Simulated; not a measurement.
Take a 32-atom supercell of AlN in the wurtzite structure (space group P6_3mc, No. 186; a = 3.114 Å, c = 4.983 Å) at its relaxed geometry as the base.

Calculations: Kohn–Sham DFT with the PBEsol functional, run with PAW and 420 eV plane waves, scalar-relativistic without spin-orbit coupling, earlier PAW set.

Before the change:

| Item | Value |
|---|---|
| Pressure | 0.0 GPa |
| Gap of the supercell | 4.10 eV |

Now apply this change: one Al atom is replaced by B, atoms relaxed at fixed cell, starting from a slightly rattled geometry.

**Question.** Predict the new pressure, total moment of the cell and gap of the supercell.

**Answer.** The pressure goes from zero to -6.0 GPa; the total moment of the cell amounts to 0.0 μB; the gap of the supercell decreases by 0.27 eV to 3.83 eV.

The cell is small, so the values are those of an ordered compound at a high defect concentration; dilute-limit values will differ. The defect cell was run spin-polarised with a starting moment on B, which vanished, as expected: B has as many valence electrons as Al, so the shells stay closed.
